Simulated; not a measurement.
Al on the 1x1 (100) surface of monoclinic HfO2 (cut with top plane 2 O), one in a 1x1 cell, energies for each (27.9 Å²). Energies are against an atom of fcc Al, without zero-point or thermal terms; each row is named by its start. No converged result for: 3 more starts.

Host crystal: monoclinic HfO2, with a band gap (PBE, scalar-relativistic without spin-orbit coupling).

The numbers are results of PBE (plane waves to 420 eV, PAW), not measurements.

Set-up: 25 atoms, 9.3 Å thick at the start under the adsorbate (thin: gaps and levels are the slab's own); mesh 4x4x1; 0.01 eV smearing; dipole correction on; 12 atoms held, the rest relaxed; each run with such symmetry as its start has; spin-polarised, no spin-orbit, no U, no dispersion correction.

A negative adsorption energy means that the adsorbate is more stable on the surface than in its reference. Starts that drift may end in the same place. Heights count from the host atoms within 0.3 Å of the top one. Moments of ungapped slabs depend on the mesh.

| starting site | E_ads (eV) | height (Å) | nearest host atom (Å) | bonded to | change of the vacuum step (eV) | lateral drift (Å) | moment (μB) |
|---|---|---|---|---|---|---|---|
| hollow O-O-O over O at depth 6.8 Å | 0.84 | 0.66 | O 1.87 | 2 O | -0.53 | 1.4 | 0.6 |
| bridge O-O (span 5.2 Å) | 0.84 | 0.66 | O 1.86 | 2 O | -0.54 | 1.7 | 0.6 |
| bridge O-O (span 5.3 Å) | 0.84 | 0.66 | O 1.86 | 2 O | -0.54 | 1.1 | 0.6 |
